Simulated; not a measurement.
A geometry from early in the relaxation of OH on the 1x1 (110) surface of bcc W, one in a 1x1 cell, started at the site 'bridge W-W (span 3.2 Å)'.

```xyz
6
Lattice="2.7577 0.0000 0.0000 -0.9192 2.6000 0.0000 0.0000 0.0000 26.0000" Properties=species:S:1:pos:R:3 pbc="T T T"
W      0.9192     1.3000     9.6951
W      0.0000     0.0000    11.8698
W      0.9192     1.3000    14.1302
W      0.0000     0.0000    16.3049
O      0.9192     1.3000    17.9849
H      1.4692     1.3000    18.7849
```

Model: 6-atom slab, 6.6 Å thick at the start under the adsorbate (thin: gaps and levels are the slab's own), 12x12x1 mesh, Fermi-Dirac 0.1 eV, dipole correction, one frame; no symmetry held; no spin, no spin-orbit, no U, no dispersion correction.

### Question
Which of the free atoms feel forces over three tenths of the largest in PBE, and what are they? Held atoms (counted from 1): 1, 2.

### Answer


```
atom  Fx (eV/Å)     Fy     Fz
----  ---------  -----  -----
W4        -0.34  -0.08   1.06
O5        -0.09   0.41  -0.75
H6         0.33  -0.34  -0.01
W3         0.11   0.03  -0.36
```
